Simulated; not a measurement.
## Relaxation of cell and atoms of PtS2 (P-3m1, 3 atoms in the cell) at several settings

```xyz
3
Lattice="3.4746 0.0000 0.0000 -1.7373 3.0091 0.0000 0.0000 0.0000 5.4801" Properties=species:S:1:pos:R:3 pbc="T T T"
Pt     0.0000     0.0000     0.0000
S      1.7373     1.0030     4.2726
S      0.0000     2.0060     1.2075
```

Base: PBE. Its settings: basis.ecutwfc = 420 eV; kpoints.mp_grid.grid = 7 7 4; hamiltonian.xc = pbe; hamiltonian.pseudopotentials = {kind: paw}, with the files named one by one; scf.occupations.method = fermi_dirac; scf.occupations.width = 0.01 eV. Starting volume 19.10 Å³ per atom.

Each line gives the change from the base single point and the result:

- relax: default → cell and atoms; relax.cell.p_target: default → 5 GPa: pressure 5.00 GPa; largest force (vector length) 0.003 eV/Å; final cell a = b = 3.581 Å, c = 4.615 Å, α = β = 90.00°, γ = 120.00°; final volume per atom 17.08 Å³; relaxation steps 7; free energy against the base single point -5.4 meV/atom.
- relax: default → cell and atoms: pressure 0.00 GPa; final cell a = b = 3.577 Å, c = 6.450 Å, α = β = 90.00°, γ = 120.00°; final volume per atom 23.82 Å³; relaxation steps 13; free energy against the base single point -61.5 meV/atom.

The starting cell comes from a database of computed structures (which also holds hypothetical and non-ambient phases and stackings), without a prior relaxation at this level. Its lattice was rescaled by a random factor within 2.5 % of one. In the base run, forces exceed 1 eV/Å. PtS2 is layered, and these runs have no dispersion correction: PBE alone barely binds the layers, so c and the volume at zero pressure come out far too large. The program's pressure includes its estimate of the finite-basis (Pulay) stress.

Left out of this page: 1 run of the series failed or unconverged.

Keys are those of the program.
